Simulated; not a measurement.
**ZnSiP2: response to strain**

Start from ZnSiP$_{2}$ in the chalcopyrite structure (space group I-42d, No. 122; a = 5.419 Å, c = 10.539 Å). Axes: x, y, z lie along a, b, c of the conventional cell.

Strains are applied to the cell and any free atomic positions relax; under biaxial strain the out-of-plane vector relaxes too; under stress the whole cell relaxes.

All numbers come from PBE (PAW; 420 eV plane waves; no SOC).

Candidates:
(a) isotropic strain +3.93 %
(b) uniaxial stress, 8 GPa compression along z
(c) biaxial strain −3.56 %, plane normal [001], relaxed out of plane
(d) uniaxial strain ε_zz = −0.49 %
(e) tensor shear ε_xy = +1.74 %

Notes on the quantities. energy relative to the base: free energy F.

Q: Order them by energy relative to the base, lowest first.

A: (d) uniaxial strain ε_zz = −0.49 % (+0.2 meV/atom), (e) tensor shear ε_xy = +1.74 % (+4.9 meV/atom), (c) biaxial strain −3.56 %, plane normal [001], relaxed out of plane (+23 meV/atom), (a) isotropic strain +3.93 % (+62 meV/atom), (b) uniaxial stress, 8 GPa compression along z (+69 meV/atom)

Beyond what the load breaks, stability against distortions was not tested.
